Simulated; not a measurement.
## NaNbO3: carrier doping

Consider NaNbO3 in the cubic perovskite structure (space group Pm-3m, No. 221; a model cell).

```
CELL_PARAMETERS angstrom
      3.94834     0.00000     0.00000
      0.00000     3.94834     0.00000
      0.00000     0.00000     3.94834
ATOMIC_POSITIONS crystal
  Na 0.00000 0.00000 0.00000
  Nb 0.50000 0.50000 0.50000
  O  0.00000 0.50000 0.50000
  O  0.50000 0.50000 0.00000
  O  0.50000 0.00000 0.50000
```

Carriers are added at fixed cell with a uniform background; the Fermi–Dirac width is that of 300 K.

Calculations: r2SCAN (PAW; 500 eV plane waves; spin-orbit coupling left out).

Candidates:
(a) holes 5.0×10^21 cm⁻³
(b) holes 1.0×10^22 cm⁻³
(c) electrons 7.0×10^21 cm⁻³

Base values:

- Gap between the host's bands = 2.09 eV

Question: Order them by gap between the host's bands, lowest first.

Answer: (a) holes 5.0×10^21 cm⁻³ (2.25 eV), (b) holes 1.0×10^22 cm⁻³ (2.41 eV), (c) electrons 7.0×10^21 cm⁻³ (2.51 eV)

Charged cell with a jellium background: band edges are those of the host's band count, energies are not comparable with the neutral cell, and many-body gap narrowing is missing. Stability against distortions was not tested. Many cubic perovskites are stable only at high temperature; tilts and polar distortions were not tested.
